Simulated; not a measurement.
Band-edge transport in semiconductors and insulators: BaTiO3 (Pm-3m) under several functionals (unnamed code with spin-orbit coupling). The PBE cell:

```
CELL_PARAMETERS angstrom
      4.01925     0.00000     0.00000
      0.00000     4.01925     0.00000
      0.00000     0.00000     4.01925
ATOMIC_POSITIONS crystal
  Ba 0.50000 0.50000 0.50000
  Ti 0.00000 0.00000 0.00000
  O  0.50000 0.00000 0.00000
  O  0.00000 0.50000 0.00000
  O  0.00000 0.00000 0.50000
```

```json
[
 {"Functional": "PBE", "cell relaxed with": "PBE", "volume (Å³/atom)": "12.99", "band gap": "1.77 eV", "electron conductivity mass": "0.74 mₑ", "hole conductivity mass": "2.0 mₑ", "Seebeck coefficient, n-type 1e19 cm⁻³": "-418 μV/K"},
 {"Functional": "PBEsol", "cell relaxed with": "PBEsol", "volume (Å³/atom)": "12.51", "band gap": "1.80 eV", "electron conductivity mass": "0.69 mₑ", "hole conductivity mass": "1.87 mₑ", "Seebeck coefficient, n-type 1e19 cm⁻³": "-405 μV/K"},
 {"Functional": "r2SCAN", "cell relaxed with": "r2SCAN", "volume (Å³/atom)": "12.74", "band gap": "___", "electron conductivity mass": "___", "hole conductivity mass": "___", "Seebeck coefficient, n-type 1e19 cm⁻³": "___"}
]
```

Q: Given the cheaper levels, estimate the r2SCAN row.

A: 
- r2SCAN, band gap: 2.16 eV
- r2SCAN, electron conductivity mass: 0.76 mₑ
- r2SCAN, hole conductivity mass: 1.94 mₑ
- r2SCAN, Seebeck coefficient, n-type 1e19 cm⁻³: -422 μV/K

For the band gap, PBE gives 1.77 eV and r2SCAN 2.16 eV: PBE lies 18 % below.

The PBE and r2SCAN rows stand on cells whose volumes differ by 1.9 %, so the difference holds the effect of the cell as well as that of the functional.

Masses are for dilute carriers at 300 K, harmonic means over directions unless an axis is named. Seebeck coefficients are for the stated density at 300 K, with one relaxation time for all states and whether or not that doping can be reached.

BaTiO3 (Pm-3m) is not the form stable at room temperature and pressure; it is a metastable, high-pressure, high- or low-temperature or hypothetical form.
